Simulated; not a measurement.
L1₀ (CuAu-type) TiAl was calculated with r²SCAN (plane waves, PAW).

Numerical settings: plane-wave cutoff 600 eV, 22×22×16 k mesh (along the axes of the cell as run), Fermi–Dirac smearing 0.042 eV (set by the program), no spin polarisation, scalar-relativistic PAW data made under PBE.

Computed at the level's own relaxed cell.

```
CELL_PARAMETERS angstrom
      2.81180     0.00000     0.00000
      0.00000     2.81180     0.00000
      0.00000     0.00000     4.06238
ATOMIC_POSITIONS crystal
  Ti 0.00000 0.00000 0.00000
  Al 0.50000 0.50000 0.50000
```

Give the elastic tensor (Voigt notation, GPa, ions relaxed, in the Cartesian axes of the cell as printed).


```
  210.7    66.5    87.3     0.0     0.0     0.0
   66.5   210.7    87.3     0.0     0.0     0.0
   87.3    87.3   185.4     0.0     0.0     0.0
    0.0     0.0     0.0   124.3     0.0     0.0
    0.0     0.0     0.0     0.0   124.3     0.0
    0.0     0.0     0.0     0.0     0.0    50.9
```

Measured, for comparison: elastic constant C11 187 GPa, elastic constant C12 75 GPa, elastic constant C44 109 GPa, elastic constant C33 183 GPa, elastic constant C13 75 GPa, elastic constant C66 81 GPa (0 K, extrapolated to 0 K, Ti-56 at.% Al crystal; axes of the face-centred tetragonal cell; as tabulated in Qi et al. (2023), arXiv:2305.11825). Computed (rounded) less measured: elastic constant C44 +14 %, elastic constant C33 +1 %, elastic constant C13 +16 %. The face-centred axes are turned about c from those of the printed cell. This turn leaves C13, C33 and C44 as they are but changes C11, C12 and C66, so these three can't be compared directly with the measured ones.

The computed numbers hold no vibrational or temperature effects.
